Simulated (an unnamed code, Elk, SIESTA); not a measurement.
## CdSe (P6_3mc, 4 atoms in the cell) computed with different codes at matched settings

Self-consistent single point.

```
CdSe
1.0
    4.34609     0.00000     0.00000
   -2.17305     3.76382     0.00000
    0.00000     0.00000     7.08984
Cd Se
2 2
Direct
  0.66667   0.33333   0.49995
  0.33333   0.66667   0.99995
  0.66667   0.33333   0.87591
  0.33333   0.66667   0.37591
```

Shared settings, as the unnamed code writes them: kpoints.mp_grid.grid = 7 7 4; magnetization.spin_orbit = true; scf.occupations.method = fixed. Potentials and cutoffs stand in the table.

```tsv
code	model	pressure (GPa)	largest force (eV/Å)	gap on the mesh (eV)	cutoff
Elk	PBE, spin-orbit coupling in second variation, all-electron FP-LAPW, Elk's shipped species files, LAPW+lo basis	–	–	0.452	rgkmax 7.5
SIESTA	GGA PBE with spin-orbit coupling, numerical atomic orbitals DZP, PseudoDojo PBE fully relativistic norm-conserving potentials (rewritten from UPF to PSML)	–	0.006	0.720	grid 300 Ry
unnamed code	PBE with spin-orbit coupling, PAW files	1.20	0.005	0.482	420 eV
```

A dash marks a value that a program does not give, or that is left out as unsure.

Gaps are read on the mesh.

The spread over the programs that give each value: largest force within 0.001 eV/Å; gap on the mesh within 0.268 eV.

SIESTA uses small atom-centred bases, whose incompleteness enters pressures, forces and empty levels differently from a plane-wave cutoff. Elk treats all electrons, but the usual bases taken here (sphere radii, linearisation, local orbitals, empty states) were not tested for convergence, so the values are no reference for the others.

The starting cell comes from a database of computed structures (which also holds hypothetical and non-ambient phases and stackings), without a prior relaxation at this level.

Keys are those of the unnamed code.
